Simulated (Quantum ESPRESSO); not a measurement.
Input and output of a self-consistent single point for Hf₃Au (Pm-3m, 4 atoms in the cell) (Quantum ESPRESSO)

Level of theory: LDA (PZ), GBRV 1.5 ultrasoft (LDA) pseudopotentials (plane waves; Quantum ESPRESSO 7.5).

This input was run:

```fortran
&CONTROL
  calculation = 'scf',
  prefix = 'scf',
  outdir = './work',
  pseudo_dir = './',
  tprnfor = .true.,
  tstress = .true.,
/
&SYSTEM
  ibrav = 1,
  celldm(1) = 8.22153696,
  nat = 4,
  ntyp = 2,
  ecutwfc = 40,
  ecutrho = 320,
  occupations = 'smearing',
  smearing = 'mp',
  degauss = 0.0073499,
/
&ELECTRONS
  conv_thr = 1e-10,
/
ATOMIC_SPECIES
Hf   178.4900  hf_lda_v1.uspp.F.UPF
Au   196.9666  au_lda_v1.uspp.F.UPF
ATOMIC_POSITIONS {crystal}
Hf    0.50000000    0.00000000    0.00000000
Hf    0.00000000    0.50000000    0.00000000
Hf    0.00000000    0.00000000    0.50000000
Au    0.50000000    0.50000000    0.50000000
K_POINTS {automatic}
6 6 6  0 0 0
```

The program printed (abridged):

```
     G-vector sticks info
     --------------------
     sticks:   dense  smooth     PW     G-vecs:    dense   smooth      PW
     Sum        1725     861    261                53715    18949    3191

     bravais-lattice index     =            1
     lattice parameter (alat)  =       8.2215  a.u.
     unit-cell volume          =     555.7239 (a.u.)^3
     number of atoms/cell      =            4
     number of atomic types    =            2
     number of electrons       =        47.00
     number of Kohn-Sham states=           29
     kinetic-energy cutoff     =      40.0000  Ry
     charge density cutoff     =     320.0000  Ry
     scf convergence threshold =      1.0E-10
     mixing beta               =       0.7000
     number of iterations used =            8  plain     mixing
     Exchange-correlation= SLA  PZ   NOGX NOGC
                           (   1   1   0   0   0   0   0)

     crystal axes: (cart. coord. in units of alat)
               a(1) = (   1.000000   0.000000   0.000000 )
               a(2) = (   0.000000   1.000000   0.000000 )
               a(3) = (   0.000000   0.000000   1.000000 )

     reciprocal axes: (cart. coord. in units 2 pi/alat)
               b(1) = (  1.000000  0.000000  0.000000 )
               b(2) = (  0.000000  1.000000  0.000000 )
               b(3) = (  0.000000  0.000000  1.000000 )

     ./hf_lda_v1.uspp.F.UPF
     Pseudo is Ultrasoft + core correction, Zval = 12.0
     Using radial grid of  921 points,  8 beta functions with:
     Q(r) pseudized with  6 coefficients,  rinner =    1.200   1.200   1.200
                                                       1.200   1.200   1.200
                                                       1.200

     ./au_lda_v1.uspp.F.UPF
     Pseudo is Ultrasoft + core correction, Zval = 11.0
     Using radial grid of  985 points,  7 beta functions with:
     Q(r) pseudized with  6 coefficients,  rinner =    1.900   1.900   1.900
                                                       1.900   1.900   1.900
                                                       1.900

     atomic species   valence    mass     pseudopotential
     Hf               12.00   178.49000     Hf( 1.00)
     Au               11.00   196.96660     Au( 1.00)

     48 Sym. Ops., with inversion, found

   Cartesian axes

     site n.     atom                  positions (alat units)
         1        Hf     tau(   1) = (   0.5000000   0.0000000   0.0000000  )
         2        Hf     tau(   2) = (   0.0000000   0.5000000   0.0000000  )
         3        Hf     tau(   3) = (   0.0000000   0.0000000   0.5000000  )
         4        Au     tau(   4) = (   0.5000000   0.5000000   0.5000000  )

     number of k points=    20  Methfessel-Paxton smearing, width (Ry)=  0.0073
                       cart. coord. in units 2pi/alat
        k(    1) = (   0.0000000   0.0000000   0.0000000), wk =   0.0092593
        k(    2) = (   0.0000000   0.0000000   0.1666667), wk =   0.0555556
        k(    3) = (   0.0000000   0.0000000   0.3333333), wk =   0.0555556
   [... 17 lines left out ...]

     Dense  grid:    53715 G-vectors     FFT dimensions: (  48,  48,  48)

     Smooth grid:    18949 G-vectors     FFT dimensions: (  36,  36,  36)

     Initial potential from superposition of free atoms

     starting charge      40.9999, renormalised to      47.0000

     negative rho (up, down):  3.789E-01 0.000E+00

     Self-consistent Calculation

     iteration #  1     ecut=    40.00 Ry     beta= 0.70
     Davidson diagonalization with overlap
     ethr =  1.00E-02,  avg # of iterations =  2.0

     negative rho (up, down):  3.297E-01 0.000E+00

     total energy              =    -578.94853708 Ry
     estimated scf accuracy    <      19.78762397 Ry

     iteration #  2     ecut=    40.00 Ry     beta= 0.70
     Davidson diagonalization with overlap
     ethr =  1.00E-02,  avg # of iterations =  6.7

     negative rho (up, down):  3.327E-01 0.000E+00

     total energy              =    -576.44552106 Ry
     estimated scf accuracy    <      98.75953000 Ry

     iteration #  3     ecut=    40.00 Ry     beta= 0.70
     Davidson diagonalization with overlap
     ethr =  1.00E-02,  avg # of iterations =  5.0

     negative rho (up, down):  3.406E-01 0.000E+00

     total energy              =    -590.60582969 Ry
     estimated scf accuracy    <       0.32118573 Ry

   [... 7 blocks of this kind left out ...]

     iteration # 11     ecut=    40.00 Ry     beta= 0.70
     Davidson diagonalization with overlap
     ethr =  3.84E-11,  avg # of iterations =  5.2

     negative rho (up, down):  3.420E-01 0.000E+00

     total energy              =    -590.71159764 Ry
     estimated scf accuracy    <          5.3E-10 Ry

     iteration # 12     ecut=    40.00 Ry     beta= 0.70
     Davidson diagonalization with overlap
     ethr =  1.14E-12,  avg # of iterations =  3.9

     negative rho (up, down):  3.420E-01 0.000E+00

     End of self-consistent calculation

          k = 0.0000 0.0000 0.0000 (  2373 PWs)   bands (ev):

   -46.8678 -46.7781 -46.7781 -15.8586 -15.8586 -15.8586 -15.4534 -15.4534
   -15.4534 -15.1417 -15.1417 -15.1417   6.8388   9.2745   9.2745   9.7579
     9.7579   9.7579  10.8991  14.1891  14.1891  14.1891  14.8220  14.8220
    17.0253  17.0253  17.0253  18.8401  18.8401

          k = 0.0000 0.0000 0.1667 (  2401 PWs)   bands (ev):

   -46.8625 -46.7834 -46.7781 -15.8331 -15.8331 -15.8195 -15.4632 -15.4632
   -15.4580 -15.1941 -15.1609 -15.1609   7.1619   9.4014   9.4037   9.8027
     9.8569   9.8569  11.1061  14.1139  14.1285  14.2361  14.2361  14.9960
    16.4202  16.4202  16.6413  18.6603  19.1766

   [... 18 blocks of this kind left out ...]

     the Fermi energy is    14.7915 ev

!    total energy              =    -590.71159764 Ry
     estimated scf accuracy    <          8.8E-11 Ry
     smearing contrib. (-TS)   =       0.00026308 Ry
     internal energy E=F+TS    =    -590.71186071 Ry

     The total energy is F=E-TS. E is the sum of the following terms:
     one-electron contribution =     -43.24995415 Ry
     hartree contribution      =      48.56616323 Ry
     xc contribution           =    -287.85197393 Ry
     ewald contribution        =    -308.17609587 Ry

     convergence has been achieved in  12 iterations

     negative rho (up, down):  3.420E-01 0.000E+00

     Forces acting on atoms (cartesian axes, Ry/au):

     atom    1 type  1   force =     0.00000000    0.00000000    0.00000000
   [... zero for the other atoms too ...]

     Total force =     0.000000     Total SCF correction =     0.000000

     negative rho (up, down):  3.420E-01 0.000E+00
          total   stress  (Ry/bohr**3)                   (kbar)     P=      -98.92
  -0.00067247   0.00000000   0.00000000          -98.92        0.00        0.00
   0.00000000  -0.00067247   0.00000000            0.00      -98.92        0.00
   0.00000000   0.00000000  -0.00067247            0.00        0.00      -98.92

   JOB DONE.
```

The run converged in 12 iterations.

The starting cell comes from a database of computed structures (which also holds hypothetical and non-ambient phases and stackings), without a prior relaxation at this level. With a pressure of about -10 GPa the cell is away from its equilibrium volume at this level.

Cost on one core of a shared machine: roughly 70 s.
